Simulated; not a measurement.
Start from SnSe in the GeS type structure (space group Pnma, No. 62; a = 11.2301 Å, b = 4.1117 Å, c = 4.2372 Å).

Levels (PAW): PBEsol-D3(BJ) (420 eV, no SOC); PBEsol+SOC (420 eV, noncollinear with spin-orbit coupling).

The geometry is relaxed with PBEsol-D3(BJ).

| Property | Result |
|---|---|
| PBEsol-D3(BJ) width of the top valence band | 1.88 eV |
| PBEsol-D3(BJ) band gap | 0.21 eV |
| PBEsol-D3(BJ) electron mass | 0.052 mₑ along a, 0.74 mₑ along b, 1.3 mₑ along c (off the special points) |

**Question.** What does PBEsol+SOC give at this geometry for the width of the top valence band, band gap and electron mass?

**Answer.** The width of the top valence band hardly moves (1.88 eV against 1.87 eV); the band gap shrinks by 0.03 eV, from 0.21 eV to 0.18 eV; the electron mass changes from 0.052 mₑ along a, 0.74 mₑ along b, 1.3 mₑ along c (off the special points) to 0.053 mₑ along a, 0.76 mₑ along b, 1.4 mₑ along c (off the special points).

Single points use the geometry relaxed with PBEsol-D3(BJ). The spin-orbit shifts are approximate. Effective masses come from finite differences of ±0.01 Å⁻¹. Stability against distortions was not tested. The D3 term's C6 switches between coordination references near this geometry, which can add small steps to energies. A zero or small gap of SnSe can be the functional's error rather than a property of the material.
